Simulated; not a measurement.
Starting structure for the (100) surface of silicon, 1 pair of surface atoms bonded, Cl on a paired Si at depth 0.0 Å, H on the other 1 dangling bonds (bottom of the slab: built like the top, H on every dangling bond, free).

```xyz
24
Lattice="7.7357 0.0000 0.0000 0.0000 3.8679 0.0000 0.0000 0.0000 32.0000" Properties=species:S:1:pos:R:3 pbc="T T T"
Si     2.7135     0.0000     9.5339
Si     5.0223     0.0000     9.5339
Si     1.9339     1.9339    10.9014
Si     5.8018     1.9339    10.9014
Si     3.8679     1.9339    12.2689
Si     0.0000     1.9339    12.2689
Si     3.8679     0.0000    13.6364
Si     0.0000     0.0000    13.6364
Si     5.8018     0.0000    15.0039
Si     1.9339     0.0000    15.0039
Si     5.8018     1.9339    16.3714
Si     1.9339     1.9339    16.3714
Si     0.0000     1.9339    17.7389
Si     3.8679     1.9339    17.7389
Si     0.0000     0.0000    19.1064
Si     3.8679     0.0000    19.1064
Si     1.9339     0.0000    20.4739
Si     5.8018     0.0000    20.4739
Si     2.7135     1.9339    21.8414
Si     5.0223     1.9339    21.8414
H      2.3047     0.0000     8.1115
H      5.4310     0.0000     8.1115
Cl     2.1252     1.9339    23.8885
H      5.4310     1.9339    23.2638
```

These are PBE (plane waves to 420 eV, PAW) values and carry that method's errors.

Set-up: 24 atoms, 15.8 Å thick at the start with caps and adatoms; mesh 4x7x1; 0.025 eV smearing; dipole correction on; 4 atoms held, the rest relaxed; symmetry of the start imposed; no spin, no spin-orbit, no U. Held atoms (counted from 1): 9, 10, 11, 12.

Question: Which atoms move most when this structure relaxes, how far, and what energy is gained?

Answer: the energy falls by 0.99 eV. It is one candidate, not shown to be the stable structure of the face. Moves over a fifth of the largest (Å, atoms counted from 1):

```
atom     Δx    Δy     Δz
----  -----  ----  -----
Cl23  -0.20  0.00  -0.25
H21   -0.18  0.00   0.16
H22    0.18  0.00   0.16
H24    0.17  0.00  -0.15
Si19  -0.04  0.00  -0.15
Si20   0.08  0.00  -0.14
Si1   -0.05  0.00   0.14
Si2    0.05  0.00   0.14
Si5    0.00  0.00   0.11
Si6    0.00  0.00  -0.11
Si15   0.00  0.00   0.11
Si16   0.01  0.00  -0.11
Si3    0.10  0.00  -0.01
Si4   -0.10  0.00  -0.01
Si17   0.10  0.00   0.00
Si18  -0.09  0.00   0.01
```

Path of the relaxation:

```tsv
step	E − E_final (eV)	largest force component (eV/Å)
1	0.990	1.601
2	0.051	0.368
3	0.005	0.126
4	0.001	0.045
5	0.000	0.018
```
